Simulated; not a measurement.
Ru: response to strain

The parent structure is Ru in the hcp (Mg type) structure (space group P6_3/mmc, No. 194; a = 2.7043 Å, c = 4.2629 Å; relaxed with 0.1 eV smearing). Axes: x lies along a and z along c of the hexagonal cell.

Strains are applied to the cell and any free atomic positions relax.

Level of theory: r2SCAN, PAW, 500 eV (no spin-orbit coupling).

Candidates:
(a) tensor shear ε_xz = +0.29 %
(b) tensor shear ε_xz = +1.71 %
(c) tensor shear ε_xz = +0.57 %
(d) tensor shear ε_xz = +1.43 %

Notes on the quantities. energy relative to the base: free energy F.

### Question
Order them by energy relative to the base, lowest first.

### Answer
(a) tensor shear ε_xz = +0.29 % (+0.3 meV/atom), (c) tensor shear ε_xz = +0.57 % (+1.1 meV/atom), (d) tensor shear ε_xz = +1.43 % (+6.8 meV/atom), (b) tensor shear ε_xz = +1.71 % (+9.6 meV/atom)

Stability against distortions was not tested. All final runs are without spin polarisation.
